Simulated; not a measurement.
**OH on the 1x1 (101) surface of anatase TiO2 (cut with top plane O), one in a 2x1 cell, started at the site 'bridge O-O-O (span 3.8 Å)'**

Host crystal: anatase TiO2, with a band gap (PBE, scalar-relativistic without spin-orbit coupling).

Level of theory: r2SCAN, at the PBE geometry and the start's symmetry (plane waves to 500 eV, PAW).

Set-up: 38 atoms, 9.4 Å thick at the start under the adsorbate (thin: gaps and levels are the slab's own); mesh 3x4x1; 0.01 eV smearing; dipole correction on; single point; no symmetry held, on the structure that PBE left; spin-polarised, ending with about 1.0 μB a cell; orders that need a larger cell were not tried, no spin-orbit, no U, no dispersion correction. The program's check for a lower electronic state was not made. At the end it is bonded to Ti. In PBE this state lies 0.08 eV over the lowest of the starts that converged ('top O #2').

| Item | Value |
|---|---|
| adsorption energy against H2O(g) − ½ H2(g) at the same level | 2.17 eV |
| gap of the slab on its k-mesh | 1.25 eV |
| highest filled level below the top vacuum level | 7.61 eV |
| change of the step from the bottom to the top vacuum level, against the clean slab | -0.22 eV |
| height of the binding atom over the mean of the host atoms within 0.3 Å of the top one | 84.8 pm |
| magnetic moment of the cell | 1.00 μB |
| nearest host atoms of the binding atom | Ti at 2.07 Å, O at 2.35 Å, O at 2.63 Å |
| note | in the relaxation the adsorbate left its starting site by 2.3 Å |
| cost | very roughly 15 core-minutes |

A negative adsorption energy means that the adsorbate is more stable on the surface than in its reference.
